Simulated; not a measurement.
Consider Lu in the hcp (Mg type) structure (space group P6_3/mmc, No. 194; relaxed with 0.1 eV smearing).

```
CELL_PARAMETERS angstrom
      3.44317     0.00000     0.00000
     -1.72159     2.98188     0.00000
      0.00000     0.00000     5.36685
ATOMIC_POSITIONS crystal
  Lu 0.66667 0.33333 0.75000
  Lu 0.33333 0.66667 0.25000
```

Cartesian axes are those of the cell as printed.

Computed with plane-wave PAW DFT at the PBEsol level (unnamed code 420 eV), without spin-orbit coupling.

The change: the cell is compressed by 1.50 % along x with no lateral relaxation; the atoms relax in the strained cell.

### Question
Predict the stress tensor and what it implies for the stiffness.

### Answer
Stress of the strained cell less that of the base (GPa, compression positive):
```
    1.5     0.0     0.0
    0.0     0.4     0.0
    0.0     0.0     0.4
```

Then −Δσ_ii/ε with ε = -0.0150 gives secant stiffness values (nonlinear terms included at this strain): C11 ≈ 101 GPa, C12 ≈ 29 GPa and C13 ≈ 25 GPa.

Whether these cells are dynamically stable was not tested.
